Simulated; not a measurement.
Worked calculations on one periodic cell of amorphous Si₂₄O₄₉Sr: Si24O49Sr, 74 atoms, volume 1121.7 Å³, made by a melt-quench on the CHGNet potential and relaxed with DFT. O atoms were pushed apart under 1.9 Å during the dynamics, to hinder bonds among them. It is a model cell: composition and starting density were chosen by hand, and all elements were melted together. Cycles of charging were run to anneal it. Calculation: PBE, scalar-relativistic without spin-orbit coupling (plane waves to 420 eV, PAW). Sampling: a 2×2×2 Γ-centred mesh; Fermi-Dirac width 0.02 eV; no spin polarisation. Its volume was held where the quench left it, its shape was free, and it stands at a mean pressure of 1.4 GPa with stress components up to 1.4 GPa; the relaxation ran on the zone centre alone. Its density went from a set 2.29 to 2.29 g/cm³. The cell is small and was quenched far faster than a real film, so it is one sample of the glass.

Q: Count formal charges (Si +4, O -2, Sr +2). What does the count lead one to expect at the Fermi level, and what does the calculation give?

A: 24 × (+4) + 49 × (-2) + 1 × (+2) = 0. The charges balance, so the anion-derived valence states can be full and a gap can open. On this mesh the highest filled and lowest empty level lie 3.72 eV apart; a localised defect or tail level at the filled edge sets that (at the zone centre the more localised edge state sits most on one O atom with neighbours Si 1.58 Å, Sr 2.24 Å), and the nearest spread-out levels lie 5.3 eV apart.

Four energies for an added electron at PBE on the zone centre alone (charged cells in a uniform background, spin-polarised): neutral at the neutral geometry -46686.929 eV; charged at the neutral geometry -46680.640 eV; charged and relaxed -46680.690 eV; neutral at the charged geometry -46686.851 eV.

Q: Find the two relaxation energies and their sum, the reorganisation energy.

A: On charging: -46680.640 − (-46680.690) = 0.050 eV. On discharging: -46686.851 − (-46686.929) = 0.078 eV. The sum is 0.128 eV. The carrier's level spreads over 40 of the 74 atoms' worth, more than a fifth of the atoms or a third of the atoms of its main element (six at least), and the sum is small, so it counts as a band carrier, whose relaxation energy shrinks as the cell grows. PBE's self-interaction favours spread-out carriers, so a hybrid can localise more.

Four energies for a hole at PBE on the zone centre alone (charged cells in a uniform background, spin-polarised): neutral at the neutral geometry -46686.929 eV; charged at the neutral geometry -46688.691 eV; charged and relaxed -46689.452 eV; neutral at the charged geometry -46685.547 eV.

Q: Find the two relaxation energies and their sum, the reorganisation energy.

A: On charging: -46688.691 − (-46689.452) = 0.761 eV. On discharging: -46685.547 − (-46686.929) = 1.382 eV. The sum is 2.143 eV. The carrier's level spreads over 3 of the 74 atoms' worth, so it counts as localised, most on one O atom with neighbours Si 1.58 Å, Sr 2.24 Å (neutral geometry). The values are uncorrected: the image energy of a point charge in this cell, 2.84 × 14.40 / (2 × 10.4) = 2.0 eV before screening, is screened by electrons alone at the fixed geometry and by ions too after relaxing, and the carrier can be spread before it relaxes, so the energy on charging can be off by up to that value times 1/ε∞. The energy on discharging compares two neutral cells, which hold no image energy. PBE's self-interaction favours spread-out carriers, so a hybrid can localise more.
